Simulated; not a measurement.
System: BeS (model structure, from the rocksalt type, Fm-3m, No. 225). Method: PBE0 form with 10 % exact exchange (plane waves, PAW).

Input file:

Input:
```yaml
crystal:
  lattice:
    - [0.0, 2.2949152318, 2.2949152318]
    - [2.2949152318, 0.0, 2.2949152318]
    - [2.2949152318, 2.2949152318, 0.0]
  atoms:
    - { symbol: S, position: [0.0, 0.0, 0.0] }
    - { symbol: Be, position: [0.5, 0.5, 0.5] }
basis:
  ecutwfc: 460
  ecutrho_ratio: 4
  xc_grid: 2
kpoints:
  mp_grid: { grid: [10, 10, 10] }
  band_path: { path: [[0, 0, 0], [0.0, 0.148438, -0.148437]], npoints: 1 }
hamiltonian:
  xc: { preset: pbe0, exx: 0.1 }
  dispersion: none
  pseudopotentials: { kind: paw }
scf:
  occupations: { method: fermi_dirac, width: 0.01 }
  convergence: { dr2_threshold: 0.0000000002 }
output:
  forces: true
  stress: true
  eigenvalues: true
  write_bands: true
```

How many irreducible k-points, plane waves at Γ does the program set up, and what pressure does the run end with?

47 irreducible k-points, 537 plane waves at Γ; P = 2.32 GPa, so the cell is compressed and would expand at this level.

Output (set-up and result lines):

```
WARN output.stress: scf.exx.energy_threshold = 1e-6 eV is looser than the 2e-8 eV advised for a stress under a hybrid functional (1e-8 eV for each atom of the …
Crystal: 2 atoms, lattice volume = 24.173 Å³
Basis set: ecut = 460 eV, 537 PW (Γ), exchange–correlation on 48×48×48 points (8 copies of the dense FFT grid, shifted against one another)
Bands: 8, of which v1, the nominal top of the filled ones, is band 4 counted from 1 (3 counted from 0)
Symmetry: 48 space group operations
Space group: Fm-3m (ITA 225), of the structure as read, at distance tolerance 2.9e-5 Å
k-points: 47 of 1000
Functional: x = pbe(κ = 0.804, μ = 0.2195149727645171), c = pbe(β = 0.06672455060314922), warm-up for x = 0.9 pbe(κ = 0.804, μ = 0.2195149727645171) + 0.1 exact, c = pbe(β = 0.06672455060314922)
SCF iter   1: F=—  HF=-995.834524 eV  |F-HF|=—  |Δ(HF+E_count)|=         —  Δρ=1.12e-3  dr2=2.70e-4
SCF iter   2: F=-995.834189 eV  HF=-995.834128 eV  |F-HF|=6.14e-5  |Δ(HF+E_count)|=   3.96e-4  Δρ=4.75e-4  dr2=3.64e-5
Crystal: 2 atoms, lattice volume = 24.173 Å³
Initial density: handed on by an earlier stage of this run
Functional: x = 0.9 pbe(κ = 0.804, μ = 0.2195149727645171) + 0.1 exact, c = pbe(β = 0.06672455060314922)
  ...
Crystal: 2 atoms, lattice volume = 24.173 Å³
SCF iter   2: F=—  HF=-996.211848 eV  |F-HF|=—  |Δ(HF+E_count)|=   1.11e-9  Δρ=1.67e-6  dr2=8.41e-10
SCF iter   3: F=-996.211848 eV  HF=-996.211848 eV  |F-HF|=6.48e-12  |Δ(HF+E_count)|=   1.23e-9  Δρ=5.21e-7  dr2=3.55e-11
SCF 3 converged in 3 iterations: F = -996.211848 eV  dr2 = 3.55e-11
Free energy (F): -996.211848 eV
Internal energy: -996.211848 eV  (E = F + TS)
E sigma→0 (E₀):  -996.211848 eV
Fermi energy:    8.762179 eV
--- Stress (GPa, compression-positive) ---
        2.317142       0.000000      -0.000000
       -0.000000       2.317142       0.000000
        0.000000      -0.000000       2.317142
  P = ⅓ Tr σ = 2.3171 GPa (23.171 kbar)
```

The PAW data were made under PBE.

Note: the cell keeps the symmetry of its start, so it can be a saddle point. Note: cell and atoms aren't relaxed at this level (pressure 2.3 GPa).

It cost very roughly 2.4 core-minutes of CPU time.

A model structure was made by putting elements into a prototype or built by hand; it is no filed structure, need not be a known phase, and can be a saddle point held by its symmetry.
